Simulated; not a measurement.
metastable TaN (P-6m2): the defect C interstitial

Computed with PBE, PAW (plane waves to 420 eV). Cell and caveats: 96-site cell; 4×4×3 shifted k-points; start: void with 3N nearest; no spin–orbit coupling; not converged in cell size; the relaxation kept the symmetry of the starting site; relaxed from one start, so a lower configuration may exist; flagged in the runs: a host that isn't quite at rest in this cell.

Neighbours after relaxation, in Å: of the C atom: N 1.89, N 1.89, Ta 2.10, Ta 2.10.

Formation energies E_f are those of the neutral cell. Chemical conditions: Ta-richest allowed (Δμ(C) = -0.91 eV, bounded by Ta2N (P-31m), Ta2C (P-3m1); only phases computed here count, gases as isolated molecules at 0 K). Reference phases: C: graphite.

The name describes the start; the neighbours show where the atoms ended.

```json
[
 {"charge": "0", "moment (μB)": "not spin-polarised", "largest move off a lattice site (Å)": "0.30", "E_f, Ta-richest allowed (eV)": "9.03"}
]
```

Flagged in the runs: a host that isn't quite at rest in this cell.
